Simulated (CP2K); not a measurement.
A working CP2K input for CdGeAs2 (I-42d, 8 atoms in the cell) (DFT PBE, GPW, DZVP-MOLOPT-SR-GTH basis, GTH-PBE potentials (GTH_POTENTIALS)):

```
&GLOBAL
  PROJECT scf
  RUN_TYPE ENERGY_FORCE
  PRINT_LEVEL LOW
&END GLOBAL
&FORCE_EVAL
  METHOD Quickstep
  STRESS_TENSOR ANALYTICAL
  &DFT
    BASIS_SET_FILE_NAME BASIS_MOLOPT
    POTENTIAL_FILE_NAME GTH_POTENTIALS
    &QS
      METHOD GPW
      EPS_DEFAULT 1E-11
    &END QS
    &MGRID
      CUTOFF 500
      REL_CUTOFF 40
      NGRIDS 5
    &END MGRID
    &SCF
      SCF_GUESS ATOMIC
      EPS_SCF 1E-6
      MAX_SCF 100
      ADDED_MOS 9
      &DIAGONALIZATION
        ALGORITHM STANDARD
      &END DIAGONALIZATION
      &MIXING
        METHOD BROYDEN_MIXING
        ALPHA 0.2
        NBUFFER 12
        BETA 1.5
      &END MIXING
      &SMEAR ON
        METHOD FERMI_DIRAC
        ELECTRONIC_TEMPERATURE [K] 1160.45
      &END SMEAR
    &END SCF
    &KPOINTS
      SCHEME MONKHORST-PACK 4 4 4
      GAMMA_CENTERED T
    &END KPOINTS
    &XC
      &XC_FUNCTIONAL PBE
      &END XC_FUNCTIONAL
    &END XC
    &PRINT
      &MO
        EIGENVALUES T
        OCCUPATION_NUMBERS T
        NDIGITS 8
        FILENAME mo
        &EACH
          QS_SCF 0
        &END EACH
        ADD_LAST NUMERIC
      &END MO
      &MULLIKEN OFF
      &END MULLIKEN
    &END PRINT
  &END DFT
  &SUBSYS
    &CELL
      A 7.17361500 0.00000000 0.00000000
      B 2.04181700 6.87689800 0.00000000
      C -4.60771600 -3.43844900 4.29031100
      PERIODIC XYZ
    &END CELL
    &COORD
      SCALED
      Cd       0.25000000     0.75000000     0.50000000
      Cd       0.50000000     0.50000000     0.00000000
      Ge       0.00000000     0.00000000     0.00000000
      Ge       0.75000000     0.25000000     0.50000000
      As       0.87500000     0.34622000     0.97122000
      As       0.65378000     0.62500000     0.52878000
      As       0.37500000     0.90378000     0.02878000
      As       0.09622000     0.12500000     0.47122000
    &END COORD
    &KIND Cd
      BASIS_SET DZVP-MOLOPT-SR-GTH
      POTENTIAL GTH-PBE-q12
    &END KIND
    &KIND Ge
      BASIS_SET DZVP-MOLOPT-SR-GTH
      POTENTIAL GTH-PBE-q4
    &END KIND
    &KIND As
      BASIS_SET DZVP-MOLOPT-SR-GTH
      POTENTIAL GTH-PBE-q5
    &END KIND
  &END SUBSYS
  &PRINT
    &FORCES ON
    &END FORCES
    &STRESS_TENSOR ON
    &END STRESS_TENSOR
  &END PRINT
&END FORCE_EVAL
```

The run converged in 16 iterations: free energy E − TS -3408.8092 eV; Fermi level (on the code's own zero) 3.79 eV; pressure 0.35 GPa; largest force (vector length) 0.120 eV/Å. Each of these slips is then made, one at a time:

(1)
```diff
-      &SMEAR ON
-        METHOD FERMI_DIRAC
-        ELECTRONIC_TEMPERATURE [K] 1160.45
-      &END SMEAR
```

(2)
```diff
-      ADDED_MOS 9
+      ADDED_MOS 10
@@ at the end of &COORD @@
+      Ge       0.75000000     0.25000000     0.50000000
```

Problem. What happens in each case?

Solution. 
(1) No smearing, in a compound that has a small gap on this k-point mesh (0.21 eV in this run). The run converged in 16 iterations, and against the sound input the free energy hardly moves (within 1 meV/atom), the pressure stays at 0.35 GPa and the largest force hardly changes (0.120 to 0.123 eV/Å).

(2) One atom entered twice. The program stopped before any SCF iteration, with the message: GEOMETRY wrong or EMAX_SPLINE too small! fist_neighbor_lists.F:606.

The starting cell comes from a database of computed structures (which also holds hypothetical and non-ambient phases and stackings), without a prior relaxation at this level. Its lattice was rescaled by a random factor within 2.5 % of one. Values carry the incompleteness of an atom-centred basis. In the sound input the smearing is wide enough to fill levels partly across the small gap, so partly filled levels there do not show a metal.

Left out of this page: 4 runs of the series outside the window shown, repeating another row's setting, or not comparable; 1 run of the series held back from this collection.
